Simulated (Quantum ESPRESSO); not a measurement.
Habitual settings against a tight run: MnF2 (P1, 6 atoms in the cell)

Self-consistent single point.

```
MnF2
1.0
    4.87306     0.00000     0.00000
    0.00000     4.87306     0.00000
    0.00000     0.00000     3.31043
Mn F
2 4
Direct
  0.49740   0.49804   0.50496
  0.00017   0.99466   0.99054
  0.69856   0.69742   0.99953
  0.30118   0.30891   0.99917
  0.80805   0.19198   0.49674
  0.19464   0.80899   0.50907
```
Moments meant for the start (each program seeds them in its own way; μB, in the order of the atoms Mn Mn F F F F): 4.0 4.0 0.0 0.0 0.0 0.0.

Computed with LDA (PZ)+U, GBRV 1.5 ultrasoft (LDA) pseudopotentials (plane waves; Quantum ESPRESSO).

Base settings: ecutwfc = 50 Ry; ecutrho = 400 Ry; occupations = smearing; smearing = gaussian; degauss = 0.0036749 Ry; nspin = 2; potentials = {Mn: mn_lda_v1.5.uspp.F.UPF, F: f_lda_v1.4.uspp.F.UPF}; K_POINTS = automatic 3 3 5 0 0 0; HUBBARD = ortho-atomic; U Mn-3d 3.9 eV; conv_thr = 1e-10 Ry; mixing_beta = 0.3.

Tight run (finer mesh or higher cutoff; not a proven limit): ecutwfc: 50 Ry → 70 Ry; ecutrho: 400 Ry → 560 Ry; conv_thr: 1e-10 Ry → 7.3e-11 Ry; K_POINTS: automatic 3 3 5 0 0 0 → automatic 5 5 7 0 0 0. It gave top of the valence band (on the code's own zero) 5.66 eV; gap on the k-point mesh 2.11 eV; pressure -3.21 GPa; largest force (vector length) 0.419 eV/Å; size of the cell's spin moment 10.00 μB; site moments (μB, in the program's spheres or projections) Mn 4.18, Mn 4.18, F 0.08, F 0.08, F 0.08, F 0.08.

Quick runs, as changes from the base:
- A: the base itself
- B: ecutwfc: 50 Ry → 30 Ry; ecutrho: 400 Ry → 240 Ry; smearing: gaussian → fermi-dirac; degauss: 0.0036749 Ry → 0.036749 Ry; conv_thr: 1e-10 Ry → 7.3e-05 Ry; K_POINTS: automatic 3 3 5 0 0 0 → automatic 1 1 1 0 0 0
- C: ecutwfc: 50 Ry → 30 Ry; ecutrho: 400 Ry → 240 Ry; K_POINTS: automatic 3 3 5 0 0 0 → automatic 3 3 3 0 0 0
- D: smearing: gaussian → methfessel-paxton; degauss: 0.0036749 Ry → 0.0147 Ry; conv_thr: 1e-10 Ry → 7.3e-06 Ry; K_POINTS: automatic 3 3 5 0 0 0 → automatic 4 4 4 1 1 1
- E: ecutwfc: 50 Ry → 40 Ry; ecutrho: 400 Ry → 320 Ry; smearing: gaussian → marzari-vanderbilt; degauss: 0.0036749 Ry → 0.0147 Ry; conv_thr: 1e-10 Ry → 7.3e-05 Ry; K_POINTS: automatic 3 3 5 0 0 0 → automatic 2 2 2 0 0 0

Energies are extrapolated to zero smearing width, which holds to low order in the width alone (under cold and Methfessel-Paxton smearing the free energy itself is taken).

Dashes: pressure of B, D, E, not trusted under this conv_thr with d or f elements; gap of B, left out as unsure on this mesh or at this smearing; time of B, under 30 s.

Gaps are read on each run's own mesh, which may miss the band edges.

The count of work is k-points × plane waves × bands × iterations; it is no time. Core times come from one kind of shared machine and are given to one figure; runs under 30 s give none.

The starting cell comes from a database of computed structures (which also holds hypothetical and non-ambient phases and stackings), without a prior relaxation at this level. Its atoms were displaced at random from the sites of space group no. 136. The magnetic order is the one reached from the typed start; others were not searched systematically. With U or open f shells several self-consistent states can exist. In the base run, with a pressure of about -3 GPa the cell is away from its equilibrium volume at this level.

```
run  energy less tight (meV/atom)  pressure less tight (GPa)  largest miss in a force vector (eV/Å)  gap on the mesh less tight (eV)  count of work / tight  core time / tight (rough)
---  ----------------------------  -------------------------  -------------------------------------  -------------------------------  ---------------------  -------------------------
A                             2.0                      -0.02                                  0.000                            0.000                   0.16                        0.2
B                           720.9                          –                                  0.302                                –                 0.0017                          –
C                           248.2                     -23.59                                  0.017                            0.015                  0.048                       0.06
D                             1.8                          –                                  0.001                            0.942                   0.13                        0.2
E                            23.1                          –                                  0.018                           -0.017                  0.018                       0.04
```

Among the runs at the tight run's level, the energy misses run from 1.8 to 720.9 meV/atom.

Left out of this page: 1 run of the series outside the window shown, repeating another row's setting, or not comparable.
